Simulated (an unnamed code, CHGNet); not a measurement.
For GeS2 (I-42d, No. 122, 6 atoms in the cell; start mp-7582), the machine-learned potential CHGNet 0.3.0 (trained on PBE and PBE+U data) gives:

| Quantity | Result |
|---|---|
| lattice parameter a | 5.523 Å |
| lattice parameter c | 9.439 Å |

Problem. What does PBE-D3(BJ) (PAW; the unnamed code) give for the same quantities?

Solution. 
- lattice constant a: 5.457 Å (falls by 1.2 %)
- lattice parameter c: 9.282 Å (shrinks by 1.7 %)

Changes are worked out from the printed values.

Unless a cell is named, each level is at its own relaxed cell (CHGNet 0.3.0 24.00, PBE-D3(BJ) 23.03 Å³/atom).

Caveats: the relaxation could not lower the start's symmetry, so the cell can be a saddle point above a distorted one (CHGNet 0.3.0, PBE-D3(BJ)). The unnamed code's density-functional and Hartree–Fock values are scalar-relativistic unless marked +SOC, with PAW data made under PBE.

A start named mp-… is a Materials Project structure, which need not be a measured phase.
